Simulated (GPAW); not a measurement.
## A self-consistent single point of AgCl (Fm-3m, 2 atoms in the cell) with GPAW

Level of theory: PBEsol, GPAW PAW datasets PBEsol (made by gpaw-setup) (plane waves; GPAW).

Input:

```python
from ase import Atoms
from ase.units import GPa
from gpaw import GPAW

atoms = Atoms(['Ag', 'Cl'],
              cell=[[0.000000, 2.772665, 2.772665],
                    [2.772665, 0.000000, 2.772665],
                    [2.772665, 2.772665, 0.000000]],
              positions=[[0.000000, 0.000000, 0.000000],
                         [2.772665, 2.772665, 2.772665]],
              pbc=True)

calc = GPAW(mode={'name': 'pw', 'ecut': 600},
            xc='PBEsol',
            kpts={'size': (10, 10, 10), 'gamma': True},
            occupations={'name': 'fermi-dirac', 'width': 0.0},
            nbands=-8,
            convergence={'bands': -6},
            symmetry={'symmorphic': False, 'tolerance': 0.0005},
            maxiter=150)

atoms.calc = calc

energy = atoms.get_potential_energy()
print('Energy (eV):', round(energy, 6))
forces = atoms.get_forces()
print('Forces (eV/Ang):')
print(forces.round(5))
stress = atoms.get_stress()
print('Stress (GPa, Voigt):', (stress / GPa).round(4))
```

Log, with long lists cut:

```
Input parameters:
  convergence: {bands: -6}
  kpts: {gamma: True,
         size: (10, 10, 10)}
  maxiter: 150
  mode: {ecut: 600,
         name: pw}
  nbands: -8
  occupations: {name: fermi-dirac,
                width: 0.0}
  symmetry: {symmorphic: False,
             tolerance: 0.0005}
  xc: PBEsol

species:
  Ag:
    name: Silver
    Z: 47.0
    valence: 17
    core: 30
    charge: 0.0
    file: Ag.PBEsol.gz

    # Using partial waves for Ag as LCAO basis

  Cl:
    name: Chlorine
    Z: 17.0
    valence: 7
    core: 10
    charge: 0.0
    file: Cl.PBEsol.gz

    # Using partial waves for Cl as LCAO basis

Reference energy: -157065.071766  # eV

Spin-paired calculation

Convergence criteria:
 Maximum [total energy] change in last 3 cyles: 0.0005 eV / valence electron
 Maximum integral of absolute [dens]ity change: 0.0001 electrons / valence electron
 Maximum integral of absolute [eigenst]ate change: 4e-08 eV^2 / valence electron
 Maximum number of scf [iter]ations: 150

Symmetries present (total): 48
Symmetries with fractional translations: 0
1000 k-points: 10 x 10 x 10 Monkhorst-Pack grid + [1/20,1/20,1/20]
47 k-points in the irreducible part of the Brillouin zone
       k-points in crystal coordinates                weights
   0:     0.00000000    0.00000000    0.00000000          1/1000
   1:     0.10000000    0.10000000    0.00000000          6/1000
   2:     0.10000000    0.10000000    0.10000000          8/1000
   [... 7 lines left out ...]
          ...
  46:     0.50000000    0.50000000    0.50000000          4/1000

Wave functions: Plane wave expansion
  Cutoff energy: 600.000 eV
  Number of coefficients (min, max): 1404, 1440
  Pulay-stress correction: 0.000000 eV/Ang^3 (de/decut=0.000000)

Occupation numbers: # Zero width

Eigensolver

Densities:
  Coarse grid: 24*24*24 grid
  Fine grid: 48*48*48 grid
  Total Charge: 0.000000

Density mixing:
  Method: separate
  Backend: pulay
  Linear mixing parameter: 0.05
  old densities: 5
  Damping of long wavelength oscillations: 50

Hamiltonian:
  XC and Coulomb potentials evaluated on a 48*48*48 grid
  External potential:
    NoExternalPotential

XC parameters: PBEsol with 2 nearest neighbor stencil

Number of atoms: 2
Number of atomic orbitals: 16
Number of bands in calculation: 20
Number of valence electrons: 24
Bands to converge: 14

Density initialized from atomic densities
  16 bands from LCAO basis set
  4 bands from random numbers

Atomic positions and initial magnetic moments

Positions:
   0 Ag     0.000000    0.000000    0.000000    ( 0.0000,  0.0000,  0.0000)
   1 Cl     2.772665    2.772665    2.772665    ( 0.0000,  0.0000,  0.0000)

Unit cell:
           periodic     x           y           z      points  spacing
  1. axis:    yes    0.000000    2.772665    2.772665    24     0.1334
  2. axis:    yes    2.772665    0.000000    2.772665    24     0.1334
  3. axis:    yes    2.772665    2.772665    0.000000    24     0.1334

  Lengths:   3.921140   3.921140   3.921140
  Angles:   60.000000  60.000000  60.000000

Effective grid spacing dv^(1/3) = 0.1456

     iter     time        total  log10-change:
                         energy   eigst   dens
iter:   1 --:--:--    -6.277674   +0.42
iter:   2 --:--:--    -6.252971   -0.94  -1.58
iter:   3 --:--:--    -6.146896   -2.06  -1.61
iter:   4 --:--:--    -6.146546   -3.33  -1.88
iter:   5 --:--:--    -6.144416c  -3.17  -1.94
iter:   6 --:--:--    -6.141334c  -4.42  -2.71
iter:   7 --:--:--    -6.139735c  -3.96  -2.78
iter:   8 --:--:--    -6.139697c  -4.71  -3.26
iter:   9 --:--:--    -6.139666c  -5.20  -3.22
iter:  10 --:--:--    -6.139655c  -6.28  -3.81
iter:  11 --:--:--    -6.139655c  -7.85c -4.84c

Converged after 11 iterations.

Dipole moment: (0.000000, 0.000000, 0.000000) |e|*Ang

Energy contributions relative to reference atoms: (reference = -157065.071766)

Kinetic:         +7.434649
Potential:       -7.604970
External:        +0.000000
XC:              -6.042841
Entropy (-ST):   +0.000000
Local:           +0.073506
SIC:             +0.000000
--------------------------
Free energy:     -6.139655
Extrapolated:    -6.139655

Showing only first 2 kpts
 Kpt  Band  Eigenvalues  Occupancy
  0    10      1.58096    2.00000
  0    11      1.58096    2.00000
  0    12      4.64797    0.00000
  0    13     14.51067    0.00000

  1    10      1.87720    2.00000
  1    11      2.24628    2.00000
  1    12      5.34473    0.00000
  1    13     13.73528    0.00000

Fermi level: 4.29152

Gap: 0.713 eV
Transition (v -> c):
  (s=0, k=46, n=11, [0.50, 0.50, 0.50]) -> (s=0, k=0, n=12, [0.00, 0.00, 0.00])
Direct/indirect transitions are different
Direct gap: 2.965 eV
Transition at: (s=0, k=2, n=11, [0.10, 0.10, 0.10])
Energy (eV): -6.139655

Forces in eV/Ang:
  0 Ag    0.00000   -0.00000    0.00000
  1 Cl    0.00000   -0.00000    0.00000

Stress tensor:
     0.015947     0.000000    -0.000000
     0.000000     0.015947    -0.000000
    -0.000000    -0.000000     0.015947
Stress (GPa, Voigt): [ 2.555  2.555  2.555 -0.    -0.     0.   ]
```

The run converged in 11 iterations. GPAW prints stress with tension positive.

The starting cell comes from a database of computed structures (which also holds hypothetical and non-ambient phases and stackings), without a prior relaxation at this level.
